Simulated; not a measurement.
A 65-atom cell of Zn interstitial in zinc-blende ZnS, charge +2, off equilibrium (a step of a relaxation). Method: PBE, PAW (plane waves to 420 eV). 2×2×2 shifted k-points, no spin polarisation. The relaxation began from host sites, with small random moves. Other starts of this defect can end lower.

```
65
Lattice="10.887 0.000 0.000 0.000 0.000 -10.887 0.000 10.887 0.000" Properties=species:S:1:pos:R:3 pbc="T T T"
Zn     0.004     0.007     0.004
Zn    -0.032     2.673    -2.737
Zn     2.768     2.754    -0.021
Zn     2.731     0.023    -2.667
S      1.340     4.038    -1.396
S      1.418     1.377    -4.094
S      4.054     1.391    -1.318
S      4.116     4.132    -4.087
Zn    -0.006     5.449     0.004
Zn     0.000     8.161    -2.714
Zn     2.713     8.168     0.003
Zn     2.779     5.429    -2.710
S      1.365     9.525    -1.353
S      1.368     6.810    -4.082
S      4.090     6.800    -1.360
S      4.081     9.524    -4.091
Zn     0.007     0.004    -5.448
Zn    -0.002     2.731    -8.165
Zn     2.664     2.719    -5.459
Zn     2.729     0.004    -8.163
S      1.365     4.090    -6.806
S      1.365     1.368    -9.529
S      4.082     1.370    -6.802
S      4.083     4.074    -9.526
Zn     0.007     5.438    -5.441
Zn     0.007     8.171    -8.163
Zn     2.723     8.174    -5.440
Zn     2.714     5.448    -8.168
S      1.369     9.527    -6.808
S      1.364     6.797    -9.522
S      4.091     6.807    -6.807
S      4.084     9.521    -9.519
Zn     5.449    -0.003    -0.007
Zn     5.436     2.720    -2.781
Zn     8.161     2.721    -0.008
Zn     8.164     0.008    -2.726
S      6.810     4.081    -1.368
S      6.812     1.363    -4.088
S      9.535     1.358    -1.361
S      9.532     4.082    -4.090
Zn     5.443     5.442    -0.009
Zn     5.440     8.166    -2.714
Zn     8.164     8.164    -0.009
Zn     8.157     5.441    -2.724
S      6.798     9.531    -1.364
S      6.801     6.811    -4.078
S      9.527     6.796    -1.359
S      9.529     9.525    -4.091
Zn     5.440     0.006    -5.449
Zn     5.446     2.713    -8.163
Zn     8.173     2.723    -5.439
Zn     8.172     0.006    -8.165
S      6.811     4.077    -6.805
S      6.800     1.364    -9.519
S      9.523     1.361    -6.796
S      9.524     4.087    -9.534
Zn     5.447     5.447    -5.451
Zn     5.444     8.174    -8.169
Zn     8.159     8.159    -5.445
Zn     8.160     5.446    -8.159
S      6.805     9.530    -6.796
S      6.809     6.812    -9.526
S      9.517     6.806    -6.803
S      9.525     9.518    -9.522
Zn     2.777     2.745    -2.721
```

Which atoms (counted from 1) feel the largest forces, and how much energy is released by the end of this relaxation?


```
atom     Fx     Fy     Fz  size (eV/Å)
----  -----  -----  -----  -----------
Zn3   -0.50   0.06   1.66         1.74
Zn4    0.02  -1.55  -0.23         1.57
Zn12  -0.40   1.51   0.00         1.56
Zn34   1.51   0.01   0.28         1.53
Zn19   0.47   0.21  -1.36         1.45
Zn57   0.73   0.69  -0.70         1.22
```
Relaxation lowers the energy by 1.15 eV.
